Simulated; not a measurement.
## GaN/Al0.875Ga0.125N wurtzite (0001) superlattice on AlN (the alloy is one fixed pattern in a 16-atom cell, repeated, and so ordered)

A (0001) superlattice of 6 layers of GaN and 6 of Al0.875Ga0.125N (both in the wurtzite type), in-plane lattice that of AlN; the cell holds Ga27N48Al21 (the alloy is one fixed pattern in a 16-atom cell, repeated, and so ordered). Offsets are the edge of Al0.875Ga0.125N less that of GaN.

Levels used, each named beside its values: PBE (plane waves to 420 eV, PAW); HSE06 (plane waves to 420 eV, PAW). Geometries and values that name no level are of the first. Spin–orbit coupling is left out; PBE gaps are too small against experiment. Its k-point mesh 5×5×1, Fermi–Dirac width 0.01 eV. HSE06 ran on meshes of its own (9×9×4, 3×3×4); its edges and gaps are taken over the mesh and over extra points off it, mostly where PBE has its edges.

The period is 31.13 Å, the in-plane lattice vector is 6.260 Å and the strain of bulk GaN held on this lattice, in plane and along the normal comes out as -2.73 %, then +1.25 %. The PBE gap of the superlattice over the mesh and listed points off it is 2.05 eV, the slope of the mean potential energy in GaN is -3.5 MV/cm × e and the slope of the mean potential energy in Al0.875Ga0.125N is +3.7 MV/cm × e. The valence offset, Al0.875Ga0.125N less GaN (PBE) comes out as -0.65 eV. The conduction offset, Al0.875Ga0.125N less GaN (PBE) is +1.30 eV, the alignment (PBE) is type I (straddling) and the valence offset, Al0.875Ga0.125N less GaN (HSE06 edges on the PBE line-up) comes out as -0.72 eV. The conduction offset, Al0.875Ga0.125N less GaN (HSE06 edges on the PBE line-up) comes out as +1.31 eV and the alignment (HSE06 edges on the PBE line-up) is type I (straddling).

```yaml
crystal:
  lattice:
    - [6.26040, 0.00000, 0.00000]
    - [-3.13020, 5.42167, 0.00000]
    - [0.00000, 0.00000, 31.12966]
  atoms:
    - { symbol: Ga, position: [0.16645, 0.33323, 0.00211] }
    - { symbol: Ga, position: [0.16667, 0.83333, 0.00190] }
    - { symbol: Ga, position: [0.66677, 0.33323, 0.00211] }
    - { symbol: Ga, position: [0.66677, 0.83355, 0.00211] }
    - { symbol: N, position: [0.16653, 0.33327, 0.06543] }
    - { symbol: N, position: [0.16667, 0.83333, 0.06530] }
    - { symbol: N, position: [0.66673, 0.33327, 0.06543] }
    - { symbol: N, position: [0.66673, 0.83347, 0.06543] }
    - { symbol: Ga, position: [0.33328, 0.16656, 0.08725] }
    - { symbol: Ga, position: [0.33328, 0.66672, 0.08725] }
    - { symbol: Ga, position: [0.83333, 0.16667, 0.08734] }
    - { symbol: Ga, position: [0.83344, 0.66672, 0.08725] }
    - { symbol: N, position: [0.33332, 0.16663, 0.15064] }
    - { symbol: N, position: [0.33332, 0.66668, 0.15064] }
    - { symbol: N, position: [0.83333, 0.16667, 0.15070] }
    - { symbol: N, position: [0.83337, 0.66668, 0.15064] }
    - { symbol: Ga, position: [0.16675, 0.33337, 0.17253] }
    - { symbol: Ga, position: [0.16667, 0.83333, 0.17253] }
    - { symbol: Ga, position: [0.66663, 0.33337, 0.17253] }
    - { symbol: Ga, position: [0.66663, 0.83325, 0.17253] }
    - { symbol: N, position: [0.16677, 0.33338, 0.23591] }
    - { symbol: N, position: [0.16667, 0.83333, 0.23591] }
    - { symbol: N, position: [0.66662, 0.33338, 0.23591] }
    - { symbol: N, position: [0.66662, 0.83323, 0.23591] }
    - { symbol: Ga, position: [0.33330, 0.16661, 0.25781] }
    - { symbol: Ga, position: [0.33330, 0.66670, 0.25781] }
    - { symbol: Ga, position: [0.83333, 0.16667, 0.25774] }
    - { symbol: Ga, position: [0.83339, 0.66670, 0.25781] }
    - { symbol: N, position: [0.33327, 0.16655, 0.32121] }
    - { symbol: N, position: [0.33327, 0.66673, 0.32121] }
    - { symbol: N, position: [0.83333, 0.16667, 0.32107] }
    - { symbol: N, position: [0.83345, 0.66673, 0.32121] }
    - { symbol: Ga, position: [0.16643, 0.33322, 0.34301] }
    - { symbol: Ga, position: [0.16667, 0.83333, 0.34317] }
    - { symbol: Ga, position: [0.66678, 0.33322, 0.34301] }
    - { symbol: Ga, position: [0.66678, 0.83357, 0.34301] }
    - { symbol: N, position: [0.16622, 0.33311, 0.40635] }
    - { symbol: N, position: [0.16667, 0.83333, 0.40666] }
    - { symbol: N, position: [0.66689, 0.33311, 0.40635] }
    - { symbol: N, position: [0.66689, 0.83378, 0.40635] }
    - { symbol: Ga, position: [0.33365, 0.16730, 0.42831] }
    - { symbol: Ga, position: [0.33365, 0.66635, 0.42831] }
    - { symbol: Ga, position: [0.83333, 0.16667, 0.42854] }
    - { symbol: Ga, position: [0.83270, 0.66635, 0.42831] }
    - { symbol: N, position: [0.33706, 0.17412, 0.49178] }
    - { symbol: N, position: [0.33706, 0.66294, 0.49178] }
    - { symbol: N, position: [0.83333, 0.16667, 0.49238] }
    - { symbol: N, position: [0.82588, 0.66294, 0.49178] }
    - { symbol: Al, position: [0.16621, 0.33311, 0.51174] }
    - { symbol: Ga, position: [0.16667, 0.83333, 0.51211] }
    - { symbol: Al, position: [0.66689, 0.33311, 0.51174] }
    - { symbol: Al, position: [0.66689, 0.83379, 0.51174] }
    - { symbol: N, position: [0.16640, 0.33320, 0.57312] }
    - { symbol: N, position: [0.16667, 0.83333, 0.57535] }
    - { symbol: N, position: [0.66680, 0.33320, 0.57312] }
    - { symbol: N, position: [0.66680, 0.83360, 0.57312] }
    - { symbol: Al, position: [0.33431, 0.16861, 0.59320] }
    - { symbol: Al, position: [0.33431, 0.66569, 0.59320] }
    - { symbol: Al, position: [0.83333, 0.16667, 0.59306] }
    - { symbol: Al, position: [0.83139, 0.66569, 0.59320] }
    - { symbol: N, position: [0.33735, 0.17470, 0.65432] }
    - { symbol: N, position: [0.33735, 0.66265, 0.65432] }
    - { symbol: N, position: [0.83333, 0.16667, 0.65461] }
    - { symbol: N, position: [0.82530, 0.66265, 0.65432] }
    - { symbol: Al, position: [0.16612, 0.33306, 0.67457] }
    - { symbol: Ga, position: [0.16667, 0.83333, 0.67483] }
    - { symbol: Al, position: [0.66694, 0.33306, 0.67457] }
    - { symbol: Al, position: [0.66694, 0.83388, 0.67457] }
    - { symbol: N, position: [0.16613, 0.33307, 0.73592] }
    - { symbol: N, position: [0.16667, 0.83333, 0.73804] }
    - { symbol: N, position: [0.66693, 0.33307, 0.73592] }
    - { symbol: N, position: [0.66693, 0.83387, 0.73592] }
    - { symbol: Al, position: [0.33433, 0.16867, 0.75593] }
    - { symbol: Al, position: [0.33433, 0.66567, 0.75593] }
    - { symbol: Al, position: [0.83333, 0.16667, 0.75593] }
    - { symbol: Al, position: [0.83133, 0.66567, 0.75593] }
    - { symbol: N, position: [0.33738, 0.17476, 0.81703] }
    - { symbol: N, position: [0.33738, 0.66262, 0.81703] }
    - { symbol: N, position: [0.83333, 0.16667, 0.81751] }
    - { symbol: N, position: [0.82524, 0.66262, 0.81703] }
    - { symbol: Al, position: [0.16644, 0.33322, 0.83737] }
    - { symbol: Ga, position: [0.16667, 0.83333, 0.83748] }
    - { symbol: Al, position: [0.66678, 0.33322, 0.83737] }
    - { symbol: Al, position: [0.66678, 0.83356, 0.83737] }
    - { symbol: N, position: [0.16663, 0.33332, 0.89875] }
    - { symbol: N, position: [0.16667, 0.83333, 0.90060] }
    - { symbol: N, position: [0.66668, 0.33332, 0.89875] }
    - { symbol: N, position: [0.66668, 0.83337, 0.89875] }
    - { symbol: Al, position: [0.33399, 0.16799, 0.91871] }
    - { symbol: Al, position: [0.33399, 0.66601, 0.91871] }
    - { symbol: Al, position: [0.83333, 0.16667, 0.91840] }
    - { symbol: Al, position: [0.83201, 0.66601, 0.91871] }
    - { symbol: N, position: [0.33365, 0.16729, 0.97988] }
    - { symbol: N, position: [0.33365, 0.66635, 0.97988] }
    - { symbol: N, position: [0.83333, 0.16667, 0.97968] }
    - { symbol: N, position: [0.83271, 0.66635, 0.97988] }
```
